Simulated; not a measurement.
Surface energy of the (111) surface of beta Ga2O3 in its 1x1 cell (cut with top plane 3 O, bottom plane 3 O), outermost plane spacing 0.07 Å in the ideal cut, worked from total energies, which count from the potentials' own zero.

These are PBE (plane waves to 420 eV, PAW) values and carry that method's errors.

Model: 50-atom slab, Ga20O30, 11.8 Å thick at the start, 4x4x1 mesh, Fermi-Dirac 0.025 eV, dipole correction, all atoms relaxed; held to the start's symmetry, so lower structures may exist; no spin, no spin-orbit, no U.

| quantity | value |
|---|---|
| slab, Ga20O30 | -92694.1706 eV |
| bulk cell, Ga4O6, on the slab's in-plane mesh | -18540.1190 eV |
| area of one face | 42.400 Å² |

Problem. What surface energy follows, as the mean over the slab's two faces?

Solution. the slab holds N = 5 bulk cells, so E(slab) − N·E(bulk) = 6.424 eV. Divided by 2A = 84.80 Å² this is 75.8 meV/Å², and with 1 eV/Å² = 16.02 J/m², γ = 1.21 J/m².
